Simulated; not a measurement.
# Response to strain in TiB2

Start from TiB2 (space group P6/mmm, No. 191; relaxed with 0.1 eV smearing).

```xyz
3
Lattice="3.0322 0.0000 0.0000 -1.5161 2.6260 0.0000 0.0000 0.0000 3.2237" Properties=species:S:1:pos:R:3 pbc="T T T"
Ti     0.0000     0.0000     0.0000
B      0.0000     1.7507     1.6119
B      1.5161     0.8753     1.6119
```

Cartesian axes are those of the cell as printed.

Strains are applied to the cell and any free atomic positions relax; under biaxial strain the out-of-plane vector relaxes too; under stress the whole cell relaxes.

Method: PBE (PAW; 420 eV plane waves; no SOC), earlier PAW set.

```json
[
 {"case": "base", "volume per atom": "8.56 Å³", "space group": "P6/mmm (No. 191)"},
 {"case": "biaxial strain −4.64 %, plane normal [001], relaxed out of plane", "volume per atom": "7.95 Å³", "space group": "P6/mmm (No. 191)"},
 {"case": "biaxial strain −2.21 %, plane normal [001], relaxed out of plane", "volume per atom": "8.27 Å³", "space group": "P6/mmm (No. 191)"},
 {"case": "biaxial strain +0.84 %, plane normal [001], relaxed out of plane", "volume per atom": "8.67 Å³", "space group": "P6/mmm (No. 191)"},
 {"case": "biaxial strain +2.07 %, plane normal [001], relaxed out of plane", "volume per atom": "8.83 Å³", "space group": "P6/mmm (No. 191)"},
 {"case": "biaxial strain +3.86 %, plane normal [001], relaxed out of plane", "volume per atom": "9.08 Å³", "space group": "P6/mmm (No. 191)"},
 {"case": "isotropic strain +3.48 %", "volume per atom": "9.48 Å³", "space group": "P6/mmm (No. 191)"},
 {"case": "uniaxial strain ε_yy = +2.41 %", "volume per atom": "8.76 Å³", "space group": "Cmmm (No. 65)"},
 {"case": "tensor shear ε_yz = −0.99 %", "volume per atom": "8.56 Å³", "space group": "C2/m (No. 12)"},
 {"case": "uniaxial stress, 0.5 GPa compression along z", "volume per atom": "8.55 Å³", "space group": "P6/mmm (No. 191)"}
]
```

Beyond what the load breaks, stability against distortions was not tested. The final runs are not spin-polarised.
